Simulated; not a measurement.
## CH3 on the (111) surface of silicon (2x1 π-bonded chains, buckling started the other way; a constructed slab, bottom: 2 H on 2 bottom sites), one in a cell of 52 Å², started at the site 'over Si at depth 1.3 Å'

Calculation: PBE (plane waves to 420 eV, PAW).

Set-up: 40 atoms, 12.2 Å thick at the start with caps and adatoms under the adsorbate (thin: gaps and levels are the slab's own); mesh 3x3x1; 0.01 eV smearing; dipole correction on; 20 atoms held, the rest relaxed; no symmetry held; spin-polarised, ending with about 1.0 μB a cell; orders that need a larger cell were not tried, no spin-orbit, no U, no dispersion correction. At the end it is bonded to Si. In PBE this state lies 0.08 eV over the lowest of the starts that converged ('over Si at depth 1.3 Å #2').

- energy of the end state, in which the adsorbate broke or entered a bond of the host, against CH4(g) − ½ H2(g) = 0.10 eV
- change of the step from the bottom to the top vacuum level, against the clean slab = -0.45 eV
- energy released by relaxation = 2.36 eV
- height of the binding atom over the mean of the host atoms within 0.3 Å of the top one = 1.907 Å
- magnetic moment of the cell = 1.00 μB
- largest move of a host atom = 1.06 Å
- caution = the clean host was not checked against rearrangement in a larger or rattled cell
- caution = the host itself rearranges in this cell, so the energy holds part of a reconstruction
- note = in the relaxation the adsorbate left its starting site by 0.8 Å
- cost = around 50 core-minutes (rough)

A negative adsorption energy means that the adsorbate is more stable on the surface than in its reference.
